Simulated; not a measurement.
The reference is GaS (space group P6_3/mmc, No. 194; layered, stacked along the Cartesian z axis).

```yaml
crystal:
  lattice:
    - [3.57932, 0.00000, 0.00000]
    - [-1.78966, 3.09978, 0.00000]
    - [0.00000, 0.00000, 15.56521]
  atoms:
    - { symbol: Ga, position: [0.33333, 0.66667, 0.17171] }
    - { symbol: Ga, position: [0.66667, 0.33333, 0.67171] }
    - { symbol: Ga, position: [0.66667, 0.33333, 0.82829] }
    - { symbol: Ga, position: [0.33333, 0.66667, 0.32829] }
    - { symbol: S, position: [0.33333, 0.66667, 0.60286] }
    - { symbol: S, position: [0.66667, 0.33333, 0.10286] }
    - { symbol: S, position: [0.66667, 0.33333, 0.39714] }
    - { symbol: S, position: [0.33333, 0.66667, 0.89714] }
```

The values are results of r2SCAN+rVV10/PAW, scalar-relativistic without spin-orbit coupling, not measurements.

For the base:

```
Quantity                 Value
-------------  ---------------
Gap character  indirect, Γ → M
```

One thing is altered: electron doping at 1.0×10^22 cm⁻³ (1.73 per cell), with a uniform compensating background at fixed cell and a 300 K Fermi–Dirac width.

### Question
What happens to the gap character, largest internal atomic displacement and Fermi level from band edge?

### Answer
The gap character changes from indirect, Γ → M to indirect, Γ → K; the largest internal atomic displacement is 0.075 Å; the Fermi level relative to the doped band's edge (positive inside the band; to 0.05 eV) is +0.75 eV.

Carriers are added with a uniform compensating background; total energy and stress of such cells depend on the potential's zero and are not compared; many-body gap narrowing is missing at this level. No phonon test of stability was made.
